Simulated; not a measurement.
Structures of equal composition on the (113) surface of silicon: 1 pair of surface atoms bonded, B on one of 4 surface atoms, no caps; 1 pair of surface atoms bonded, B on one of 4 atoms under the surface, no caps. The slabs share one bottom face, and each structure is named by its start. These are constructed structures in small cells; real faces may alloy, dewet or reconstruct in larger ones, and not all known structures of the face are among them. Slabs of about 17 Å, Fermi-Dirac smearing of 0.025 eV. Bottom of the slabs: built like the top, H on every dangling bond, free. Relaxed from the named starts with such symmetry as they have, on meshes of like density; energies extrapolated to zero smearing; spin only where a row says so; no spin-orbit coupling, no U. Brackets mark spin-polarised runs, whose order is one that fits the cell. Where a second, spin-polarised start was run, the lower counts.

Computed with PBE (plane waves to 420 eV, PAW).

Problem. Put the candidates in order of energy per 1x1 cell, lowest first, for PBE.

Solution. 1 pair of surface atoms bonded, B on one of 4 surface atoms, no caps (0.000 eV (1 B–Si bonds formed) [spin, 0.9 μB a cell], no gap on the mesh), 1 pair of surface atoms bonded, B on one of 4 atoms under the surface, no caps (0.115 eV [spin, 0.7 μB a cell], no gap on the mesh)
